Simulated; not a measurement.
# Hypothetical cubic perovskite NaZnCl3, response to strain

Consider NaZnCl₃ in the cubic perovskite structure (space group Pm-3m, No. 221; a = 4.9132 Å; a hypothetical phase, not in the database extracts checked). Axes: x, y, z lie along the cube axes.

Strains are applied to the cell and any free atomic positions relax; under biaxial strain the out-of-plane vector relaxes too; under stress the whole cell relaxes.

Method: Kohn–Sham DFT with the PBE functional, run with PAW and 420 eV plane waves, without spin-orbit coupling.

```json
[
 {"case": "base", "smallest direct gap": "2.14 eV", "volume per atom": "23.72 Å³", "gap character": "indirect, R → Γ", "band gap": "1.58 eV"},
 {"case": "biaxial strain −1.98 %, plane normal [001], relaxed out of plane", "smallest direct gap": "2.19 eV", "volume per atom": "23.23 Å³", "gap character": "indirect, A → Γ", "band gap": "1.60 eV"},
 {"case": "isotropic strain +2.08 %", "smallest direct gap": "1.89 eV", "volume per atom": "25.23 Å³", "gap character": "indirect, R → Γ", "band gap": "1.37 eV"},
 {"case": "tensor shear ε_yz = +3.58 %", "smallest direct gap": "…", "volume per atom": "23.69 Å³", "gap character": "indirect, T → Γ", "band gap": "…"},
 {"case": "uniaxial stress, 0.5 GPa tension along z", "smallest direct gap": "2.11 eV", "volume per atom": "23.84 Å³", "gap character": "indirect, A → Γ", "band gap": "1.54 eV"},
 {"case": "tensor shear ε_yz = −3.75 %", "smallest direct gap": "1.86 eV", "volume per atom": "23.69 Å³", "gap character": "indirect, T → Γ", "band gap": "1.37 eV"},
 {"case": "tensor shear ε_xy = −0.34 %", "smallest direct gap": "2.13 eV", "volume per atom": "23.72 Å³", "gap character": "indirect, T → Γ", "band gap": "1.57 eV"}
]
```

### Question
Some entries are withheld; estimate them.

### Answer

- tensor shear ε_yz = +3.58 %, smallest direct gap: 1.87 eV
- tensor shear ε_yz = +3.58 %, band gap: 1.38 eV

Beyond what the load breaks, stability against distortions was not tested. Many cubic perovskites are stable only at high temperature; tilts and polar distortions were not tested. k-point labels follow each cell's own Brillouin zone.
